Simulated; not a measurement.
A structure of (BaTiO3)4/(SrSnO3)4 cubic perovskite (001) superlattice on BaTiO3 (BaTiO3 and SrSnO3 held in this type, which need not be the stable form; untilted, as the cell's symmetry holds it, where a distortion can lie lower) off equilibrium:

```yaml
crystal:
  lattice:
    - [4.01929, 0.00000, 0.00000]
    - [0.00000, 4.01929, 0.00000]
    - [0.00000, 0.00000, 32.62787]
  atoms:
    - { symbol: Ba, position: [0.00000, 0.00000, 0.00000] }
    - { symbol: O, position: [0.50000, 0.50000, 0.00000] }
    - { symbol: Ti, position: [0.50000, 0.50000, 0.06159] }
    - { symbol: O, position: [0.50000, 0.00000, 0.06159] }
    - { symbol: O, position: [0.00000, 0.50000, 0.06159] }
    - { symbol: Ba, position: [0.00000, 0.00000, 0.12319] }
    - { symbol: O, position: [0.50000, 0.50000, 0.12319] }
    - { symbol: Ti, position: [0.50000, 0.50000, 0.18478] }
    - { symbol: O, position: [0.50000, 0.00000, 0.18478] }
    - { symbol: O, position: [0.00000, 0.50000, 0.18478] }
    - { symbol: Ba, position: [0.00000, 0.00000, 0.24637] }
    - { symbol: O, position: [0.50000, 0.50000, 0.24637] }
    - { symbol: Ti, position: [0.50000, 0.50000, 0.30796] }
    - { symbol: O, position: [0.50000, 0.00000, 0.30796] }
    - { symbol: O, position: [0.00000, 0.50000, 0.30796] }
    - { symbol: Ba, position: [0.00000, 0.00000, 0.36956] }
    - { symbol: O, position: [0.50000, 0.50000, 0.36956] }
    - { symbol: Ti, position: [0.50000, 0.50000, 0.43115] }
    - { symbol: O, position: [0.50000, 0.00000, 0.43115] }
    - { symbol: O, position: [0.00000, 0.50000, 0.43115] }
    - { symbol: Sr, position: [0.00000, 0.00000, 0.49365] }
    - { symbol: O, position: [0.50000, 0.50000, 0.49365] }
    - { symbol: Sn, position: [0.50000, 0.50000, 0.55706] }
    - { symbol: O, position: [0.50000, 0.00000, 0.55706] }
    - { symbol: O, position: [0.00000, 0.50000, 0.55706] }
    - { symbol: Sr, position: [0.00000, 0.00000, 0.62046] }
    - { symbol: O, position: [0.50000, 0.50000, 0.62046] }
    - { symbol: Sn, position: [0.50000, 0.50000, 0.68387] }
    - { symbol: O, position: [0.50000, 0.00000, 0.68387] }
    - { symbol: O, position: [0.00000, 0.50000, 0.68387] }
    - { symbol: Sr, position: [0.00000, 0.00000, 0.74728] }
    - { symbol: O, position: [0.50000, 0.50000, 0.74728] }
    - { symbol: Sn, position: [0.50000, 0.50000, 0.81069] }
    - { symbol: O, position: [0.50000, 0.00000, 0.81069] }
    - { symbol: O, position: [0.00000, 0.50000, 0.81069] }
    - { symbol: Sr, position: [0.00000, 0.00000, 0.87409] }
    - { symbol: O, position: [0.50000, 0.50000, 0.87409] }
    - { symbol: Sn, position: [0.50000, 0.50000, 0.93750] }
    - { symbol: O, position: [0.50000, 0.00000, 0.93750] }
    - { symbol: O, position: [0.00000, 0.50000, 0.93750] }
```

Calculation: PBE (plane waves to 420 eV, PAW). Spin–orbit coupling is left out; the runs are not spin-polarised. Its k-point mesh 6×6×1, Fermi–Dirac width 0.01 eV.

Problem. What forces act on the atoms (eV/Å, in the order given), and what is the pressure?

Solution. 
```json
[
 {"atom": "Ba1", "Fx": "0.000", "Fy": "0.000", "Fz": "0.179"},
 {"atom": "O2", "Fx": "0.000", "Fy": "0.000", "Fz": "1.386"},
 {"atom": "Ti3", "Fx": "0.000", "Fy": "0.000", "Fz": "-0.097"},
 {"atom": "O4", "Fx": "0.000", "Fy": "0.000", "Fz": "0.028"},
 {"atom": "O5", "Fx": "0.000", "Fy": "0.000", "Fz": "0.028"},
 {"atom": "Ba6", "Fx": "0.000", "Fy": "0.000", "Fz": "-0.004"},
 {"atom": "O7", "Fx": "0.000", "Fy": "0.000", "Fz": "-0.019"},
 {"atom": "Ti8", "Fx": "0.000", "Fy": "0.000", "Fz": "-0.005"},
 {"atom": "O9", "Fx": "0.000", "Fy": "0.000", "Fz": "0.002"},
 {"atom": "O10", "Fx": "0.000", "Fy": "0.000", "Fz": "0.002"},
 {"atom": "Ba11", "Fx": "0.000", "Fy": "0.000", "Fz": "0.000"},
 {"atom": "O12", "Fx": "0.000", "Fy": "0.000", "Fz": "0.006"},
 {"atom": "Ti13", "Fx": "0.000", "Fy": "0.000", "Fz": "-0.010"},
 {"atom": "O14", "Fx": "0.000", "Fy": "0.000", "Fz": "-0.003"},
 {"atom": "O15", "Fx": "0.000", "Fy": "0.000", "Fz": "-0.003"},
 {"atom": "Ba16", "Fx": "0.000", "Fy": "0.000", "Fz": "0.076"},
 {"atom": "O17", "Fx": "0.000", "Fy": "0.000", "Fz": "0.072"},
 {"atom": "Ti18", "Fx": "0.000", "Fy": "0.000", "Fz": "0.452"},
 {"atom": "O19", "Fx": "0.000", "Fy": "0.000", "Fz": "0.283"},
 {"atom": "O20", "Fx": "0.000", "Fy": "0.000", "Fz": "0.283"},
 {"atom": "Sr21", "Fx": "0.000", "Fy": "0.000", "Fz": "-0.162"},
 {"atom": "O22", "Fx": "0.000", "Fy": "0.000", "Fz": "-1.128"},
 {"atom": "Sn23", "Fx": "0.000", "Fy": "0.000", "Fz": "0.037"},
 {"atom": "O24", "Fx": "0.000", "Fy": "0.000", "Fz": "-0.022"},
 {"atom": "O25", "Fx": "0.000", "Fy": "0.000", "Fz": "-0.022"},
 {"atom": "Sr26", "Fx": "0.000", "Fy": "0.000", "Fz": "0.001"},
 {"atom": "O27", "Fx": "0.000", "Fy": "0.000", "Fz": "0.002"},
 {"atom": "Sn28", "Fx": "0.000", "Fy": "0.000", "Fz": "-0.002"},
 {"atom": "O29", "Fx": "0.000", "Fy": "0.000", "Fz": "0.000"},
 {"atom": "O30", "Fx": "0.000", "Fy": "0.000", "Fz": "0.000"},
 {"atom": "Sr31", "Fx": "0.000", "Fy": "0.000", "Fz": "-0.002"},
 {"atom": "O32", "Fx": "0.000", "Fy": "0.000", "Fz": "0.003"},
 {"atom": "Sn33", "Fx": "0.000", "Fy": "0.000", "Fz": "-0.008"},
 {"atom": "O34", "Fx": "0.000", "Fy": "0.000", "Fz": "0.003"},
 {"atom": "O35", "Fx": "0.000", "Fy": "0.000", "Fz": "0.003"},
 {"atom": "Sr36", "Fx": "0.000", "Fy": "0.000", "Fz": "-0.044"},
 {"atom": "O37", "Fx": "0.000", "Fy": "0.000", "Fz": "0.016"},
 {"atom": "Sn38", "Fx": "0.000", "Fy": "0.000", "Fz": "-0.627"},
 {"atom": "O39", "Fx": "0.000", "Fy": "0.000", "Fz": "-0.351"},
 {"atom": "O40", "Fx": "0.000", "Fy": "0.000", "Fz": "-0.351"}
]
```

Pressure: 2.95 GPa.
